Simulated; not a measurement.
Consider MgS in the rock salt structure (space group Fm-3m, No. 225).

```
CELL_PARAMETERS angstrom
      0.00000     2.61484     2.61484
      2.61484     0.00000     2.61484
      2.61484     2.61484     0.00000
ATOMIC_POSITIONS crystal
  Mg 0.00000 0.00000 0.00000
  S  0.50000 0.50000 0.50000
```

Cartesian axes are those of the cell as printed.

Computed with PBE, without spin-orbit coupling.

Strains are applied to the cell and any free atomic positions relax; under biaxial strain the out-of-plane vector relaxes too.

One change was made to it. Results:

| quantity | base | after |
|---|---|---|
| valence-band top at Γ (three highest levels, from the VBM) | 0.00, 0.00, 0.00 eV | 0.00, 0.00, -0.18 eV |
| pressure (mean of the normal stresses, compression positive) | 0.00 GPa | 1.43 GPa |
| energy relative to the base (free energy F) | 0 meV/atom | +2.9 meV/atom |

Which of these changes matches the shifts?
A) biaxial strain −1.25 %, plane normal [111], relaxed out of plane
B) biaxial strain −2.50 %, plane normal [111], relaxed out of plane
C) biaxial strain −0.83 %, plane normal [111], relaxed out of plane
D) biaxial strain +1.25 %, plane normal [111], relaxed out of plane

A, biaxial strain −1.25 %, plane normal [111], relaxed out of plane. For comparison, the valence-band top at Γ in the other runs: biaxial strain −2.50 %, plane normal [111], relaxed out of plane gives 0.00, 0.00, -0.37 eV; biaxial strain −0.83 %, plane normal [111], relaxed out of plane gives 0.00, 0.00, -0.12 eV; biaxial strain +1.25 %, plane normal [111], relaxed out of plane gives 0.00, -0.16, -0.16 eV.

The levels and masses belong to the bands next to the band gap. Whether these cells are dynamically stable was not tested.
